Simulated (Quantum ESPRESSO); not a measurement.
Input and output of a dielectric-response calculation for NaCl (Fm-3m, 2 atoms in the cell) (Quantum ESPRESSO).

Method of the run: PBE, PseudoDojo stringent norm-conserving (PBE) pseudopotentials (plane waves; Quantum ESPRESSO).

```
CELL_PARAMETERS angstrom
      0.00000     2.82846     2.82846
      2.82846     0.00000     2.82846
      2.82846     2.82846     0.00000
ATOMIC_POSITIONS crystal
  Na 0.00000 0.00000 0.00000
  Cl 0.50000 0.50000 0.50000
```

Reference input (self-consistent single point, DFT, PBE, plane waves, PseudoDojo stringent norm-conserving (PBE) pseudopotentials): ecutwfc = 90 Ry; occupations = smearing; smearing = fd; degauss = 0.000734986 Ry; potentials = {Na: Na.upf, Cl: Cl.upf}; K_POINTS = automatic 8 8 8 0 0 0; conv_thr = 1e-10 Ry. This run's input differs from it in these lines:

```diff
@@ -12,6 +12,5 @@
   ntyp = 2
-  ecutwfc = 90
-  occupations = 'smearing'
-  smearing = 'fd'
-  degauss = 0.000734986
+  ecutwfc = 117
+  occupations = 'fixed'
+  nbnd = 10
 /
```

Step 2 (ph.x):

```fortran
phonons at the zone centre
&inputph
  prefix = 'pwscf'
  outdir = './out'
  tr2_ph = 1.0d-14
  trans = .false.
  epsil = .true.
  zeu = .true.
/
0.0 0.0 0.0
```

Output, abridged:

Output of step 1:

```
     Self-consistent Calculation

     iteration #  1     ecut=   117.00 Ry     beta= 0.70

     Threshold (ethr) on eigenvalues was too large:
     Diagonalizing with lowered threshold

     total energy              =    -124.47747243 Ry
     estimated scf accuracy    <       0.05059135 Ry

     iteration #  2     ecut=   117.00 Ry     beta= 0.70

     total energy              =    -124.49085096 Ry
     estimated scf accuracy    <       0.01043320 Ry

     iteration #  3     ecut=   117.00 Ry     beta= 0.70

     total energy              =    -124.49291779 Ry
     estimated scf accuracy    <       0.00022425 Ry

   [... 4 blocks of this kind left out ...]

     iteration #  8     ecut=   117.00 Ry     beta= 0.70

     total energy              =    -124.49295140 Ry
     estimated scf accuracy    <          1.7E-09 Ry

     iteration #  9     ecut=   117.00 Ry     beta= 0.70
     End of self-consistent calculation

     highest occupied, lowest unoccupied level (ev):     0.9925    6.0663

!    total energy              =    -124.49295140 Ry
     estimated scf accuracy    <          5.9E-11 Ry

     convergence has been achieved in   9 iterations

     Forces acting on atoms (cartesian axes, Ry/au):

     atom    1 type  1   force =    -0.00000000   -0.00000000    0.00000000
     atom    2 type  2   force =     0.00000000    0.00000000   -0.00000000

     Total force =     0.000000     Total SCF correction =     0.000000

          total   stress  (Ry/bohr**3)                   (kbar)     P=        5.32
   0.00003618   0.00000000   0.00000000            5.32        0.00        0.00
   0.00000000   0.00003618   0.00000000            0.00        5.32        0.00
   0.00000000   0.00000000   0.00003618            0.00        0.00        5.32

   JOB DONE.
```

Output of step 2:

```
     Reading xml data from directory:

     ./out/pwscf.save/

     G-vector sticks info
     --------------------
     sticks:   dense  smooth     PW     G-vecs:    dense   smooth      PW
     Sum        1831    1831    517                51913    51913    7943

     Reading collected, re-writing distributed wavefunctions in ./out/

     Number and degeneracy of irreps per q-point
       N         xq(1)         xq(2)         xq(3)   N irreps
       1   0.000000000   0.000000000   0.000000000       2
        3   3

     Calculation of q =    0.0000000   0.0000000   0.0000000

     phonons at the zone centre

     bravais-lattice index     =            0
     lattice parameter (alat)  =       7.5590  a.u.
     unit-cell volume          =     305.4054 (a.u.)^3
     number of atoms/cell      =            2
     number of atomic types    =            2
     kinetic-energy cut-off    =     117.0000  Ry
     charge density cut-off    =     468.0000  Ry
     convergence threshold     =      1.0E-14
     beta                      =       0.7000
     number of iterations used =            4
     Exchange-correlation= PBE
                           (   1   4   3   4   0   0   0)

     crystal axes: (cart. coord. in units of alat)
               a(1) = (  0.0000  0.7071  0.7071 )
               a(2) = (  0.7071  0.0000  0.7071 )
               a(3) = (  0.7071  0.7071  0.0000 )

     reciprocal axes: (cart. coord. in units 2 pi/alat)
               b(1) = ( -0.7071  0.7071  0.7071 )
               b(2) = (  0.7071 -0.7071  0.7071 )
               b(3) = (  0.7071  0.7071 -0.7071 )

     Atoms inside the unit cell:

     Cartesian axes

     site n.  atom      mass           positions (alat units)
        1  Na     22.9898   tau(    1) = (    0.00000    0.00000    0.00000  )
        2  Cl     35.4500   tau(    2) = (    0.70711    0.70711    0.70711  )

     49 Sym.Ops. (with q -> -q+G )

     G cutoff =  677.3512  (  51913 G-vectors)     FFT grid: ( 54, 54, 54)
     number of k points=    29
                       cart. coord. in units 2pi/alat
        k(    1) = (   0.0000000   0.0000000   0.0000000), wk =   0.0039062
        k(    2) = (   0.0883883   0.0883883  -0.0883883), wk =   0.0312500
        k(    3) = (   0.1767767   0.1767767  -0.1767767), wk =   0.0312500
   [... 26 lines left out ...]

     ./Na.upf
     Pseudo is Norm-conserving, Zval =  9.0
     Using radial grid of 1992 points,  4 beta functions with:

     ./Cl.upf
     Pseudo is Norm-conserving + core correction, Zval =  7.0
     Using radial grid of 1028 points,  6 beta functions with:

     Mode symmetry, O_h (m-3m)  point group:

     Electric field:
     Dielectric constant
     Born effective charges as d Force / d E

     Atomic displacements:
     There are    2 irreducible representations

     Representation     1      3 modes -  To be done

     Representation     2      3 modes -  To be done

     Electric Fields Calculation

      iter #   1   av.it.:   6.1
      thresh= 1.000E-02 alpha_mix =  0.700 |ddv_scf|^2 =  6.878E-08

      iter #   2   av.it.:  12.2
      thresh= 2.623E-05 alpha_mix =  0.700 |ddv_scf|^2 =  1.074E-08

   [... 2 blocks of this kind left out ...]

      iter #   5   av.it.:  12.4
      thresh= 1.054E-07 alpha_mix =  0.700 |ddv_scf|^2 =  7.045E-15

     End of electric fields calculation

          Dielectric constant in cartesian axis

          (       2.503649212      -0.000000000      -0.000000000 )
          (      -0.000000000       2.503649212      -0.000000000 )
          (      -0.000000000      -0.000000000       2.503649212 )

          Effective charges (d Force / dE) in cartesian axis without acoustic sum rule applied (asr)

           atom    1  Na    Mean Z*:        1.10028
      Ex  (        1.10028        0.00000       -0.00000 )
      Ey  (        0.00000        1.10028       -0.00000 )
      Ez  (       -0.00000       -0.00000        1.10028 )
           atom    2  Cl    Mean Z*:       -1.10085
      Ex  (       -1.10085       -0.00000       -0.00000 )
      Ey  (       -0.00000       -1.10085       -0.00000 )
      Ez  (       -0.00000       -0.00000       -1.10085 )

          Effective charges Sum: Mean:       -0.00057
             -0.00057        0.00000       -0.00000
              0.00000       -0.00057       -0.00000
             -0.00000       -0.00000       -0.00057

          Effective charges (d Force / dE) in cartesian axis with asr applied:
           atom    1  Na    Mean Z*:        1.10057
      E*x (        1.10057        0.00000        0.00000 )
      E*y (        0.00000        1.10057        0.00000 )
      E*z (        0.00000        0.00000        1.10057 )
           atom    2  Cl    Mean Z*:       -1.10057
      E*x (       -1.10057       -0.00000       -0.00000 )
      E*y (       -0.00000       -1.10057       -0.00000 )
      E*z (       -0.00000        0.00000       -1.10057 )
   JOB DONE.
```

The run converged in 9 iterations. 

Summary of the result:
- Free energy E − TS = -1693.8129 eV
- Top of the valence band (on the code's own zero) = 0.99 eV
- Gap on the k-point mesh = 5.07 eV
- Pressure = 0.53 GPa
- ε∞ at this k-point mesh, which may be far from converged in small-gap cells (xx, yy, zz) = 2.50, 2.50, 2.50
- Born charges at this mesh (mean of the diagonal, e) = Na 1.10, Cl -1.10

The starting cell has typed, rounded lattice constants, without a prior relaxation at this level. Its lattice was rescaled by up to half a per cent.
